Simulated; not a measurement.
Starting geometry of a relaxation of a model of amorphous Ti$_{20}$O$_{38}$, as a machine-learned potential (CHGNet) and a short ab initio anneal left it, thermal displacements included (the thermostat lags, so the frame can be far hotter than the set 300 K). It is a model cell: composition and starting density were chosen by hand, and all elements were melted together. Formal charges leave 4 electrons over.

```yaml
crystal:
  lattice:
    - [8.93572, 0.00000, 0.00000]
    - [0.00000, 8.93572, 0.00000]
    - [0.00000, 0.00000, 8.93572]
  atoms:
    - { symbol: Ti, position: [0.87159, 0.45629, 0.62920] }
    - { symbol: Ti, position: [0.08818, 0.69017, 0.38860] }
    - { symbol: Ti, position: [0.43932, 0.17019, 0.50730] }
    - { symbol: Ti, position: [0.40686, 0.23596, 0.12880] }
    - { symbol: Ti, position: [0.21131, 0.58610, 0.00376] }
    - { symbol: Ti, position: [0.93794, 0.78367, 0.09229] }
    - { symbol: Ti, position: [0.56118, 0.65449, 0.02415] }
    - { symbol: Ti, position: [0.65282, 0.04206, 0.99382] }
    - { symbol: Ti, position: [0.01844, 0.84080, 0.71821] }
    - { symbol: Ti, position: [0.28107, 0.94796, 0.21274] }
    - { symbol: Ti, position: [0.98877, 0.15235, 0.12821] }
    - { symbol: Ti, position: [0.34886, 0.92335, 0.81475] }
    - { symbol: Ti, position: [0.68120, 0.65251, 0.41630] }
    - { symbol: Ti, position: [0.86380, 0.94019, 0.47024] }
    - { symbol: Ti, position: [0.13777, 0.26511, 0.79387] }
    - { symbol: Ti, position: [0.58242, 0.35186, 0.87376] }
    - { symbol: Ti, position: [0.37838, 0.55376, 0.35502] }
    - { symbol: Ti, position: [0.33174, 0.53821, 0.67071] }
    - { symbol: Ti, position: [0.72135, 0.26953, 0.30736] }
    - { symbol: Ti, position: [0.64871, 0.99978, 0.68548] }
    - { symbol: O, position: [0.66743, 0.83191, 0.53335] }
    - { symbol: O, position: [0.00684, 0.28233, 0.64983] }
    - { symbol: O, position: [0.48594, 0.55370, 0.83030] }
    - { symbol: O, position: [0.87773, 0.76133, 0.34764] }
    - { symbol: O, position: [0.66262, 0.16375, 0.82818] }
    - { symbol: O, position: [0.61934, 0.13970, 0.17259] }
    - { symbol: O, position: [0.42697, 0.00187, 0.65450] }
    - { symbol: O, position: [0.87660, 0.07047, 0.31655] }
    - { symbol: O, position: [0.46968, 0.34309, 0.34015] }
    - { symbol: O, position: [0.38052, 0.26837, 0.92678] }
    - { symbol: O, position: [0.31498, 0.48831, 0.14364] }
    - { symbol: O, position: [0.61352, 0.43905, 0.05835] }
    - { symbol: O, position: [0.27014, 0.76266, 0.32966] }
    - { symbol: O, position: [0.88732, 0.33395, 0.23452] }
    - { symbol: O, position: [0.07728, 0.93787, 0.17880] }
    - { symbol: O, position: [0.20130, 0.18886, 0.16761] }
    - { symbol: O, position: [0.07471, 0.62588, 0.17384] }
    - { symbol: O, position: [0.92556, 0.65885, 0.62488] }
    - { symbol: O, position: [0.64414, 0.14840, 0.50059] }
    - { symbol: O, position: [0.33632, 0.05809, 0.36313] }
    - { symbol: O, position: [0.99033, 0.75356, 0.90060] }
    - { symbol: O, position: [0.19801, 0.54474, 0.48052] }
    - { symbol: O, position: [0.25516, 0.75991, 0.72859] }
    - { symbol: O, position: [0.76778, 0.41023, 0.78363] }
    - { symbol: O, position: [0.05332, 0.89032, 0.50016] }
    - { symbol: O, position: [0.36431, 0.34085, 0.63178] }
    - { symbol: O, position: [0.40363, 0.00820, 0.05976] }
    - { symbol: O, position: [0.75371, 0.45959, 0.44866] }
    - { symbol: O, position: [0.34449, 0.73263, 0.02083] }
    - { symbol: O, position: [0.48759, 0.59447, 0.52855] }
    - { symbol: O, position: [0.01110, 0.24898, 0.95147] }
    - { symbol: O, position: [0.59554, 0.87955, 0.86713] }
    - { symbol: O, position: [0.74470, 0.72380, 0.07662] }
    - { symbol: O, position: [0.18069, 0.46131, 0.82153] }
    - { symbol: O, position: [0.86320, 0.96891, 0.70358] }
    - { symbol: O, position: [0.84555, 0.97675, 0.06041] }
    - { symbol: O, position: [0.16940, 0.02402, 0.79990] }
    - { symbol: O, position: [0.54322, 0.66294, 0.27726] }
```

The numbers are results of PBE, scalar-relativistic without spin-orbit coupling (plane waves to 420 eV, PAW), not measurements. Sampling: the zone centre alone; Fermi-Dirac width 0.02 eV; no spin polarisation. One k-point is coarse where levels lie close to the Fermi energy, as here: forces can move by some tenths of an eV/Å on a denser mesh. The cell is held.

Cut-offs for bonds: Ti-Ti 3.12 Å, Ti-O 2.66 Å, O-O 1.58 Å. Two cations that share two anions don't count as bonded, nor two that share one unless they lie closer than Ti-Ti 3.04 Å.

**Question.** What does the relaxation do?

**Answer.** The energy falls by 111 meV/atom in 22 steps, and the largest force component goes from 3.08 to 0.018 eV/Å. The run converged. Stress components of up to 1.9 GPa stay. Mean coordination at one set of cut-offs (metal atoms count anions alone where O, N, F or Cl are present): Ti 5.60 to 5.55, O 2.95 to 2.92. A later run seeded with moments lost them.

**Question.** Which 6 atoms move most, and how (Å, apart from the cell's own change and a common shift)?

**Answer.** 
| atom | dx | dy | dz |
|---|---|---|---|
| O28 | -0.11 | 0.24 | 0.39 |
| O53 | -0.03 | -0.12 | -0.46 |
| O34 | -0.11 | -0.22 | -0.38 |
| Ti4 | -0.23 | 0.28 | 0.21 |
| O41 | 0.39 | -0.05 | 0.12 |
| O26 | -0.19 | 0.30 | 0.06 |
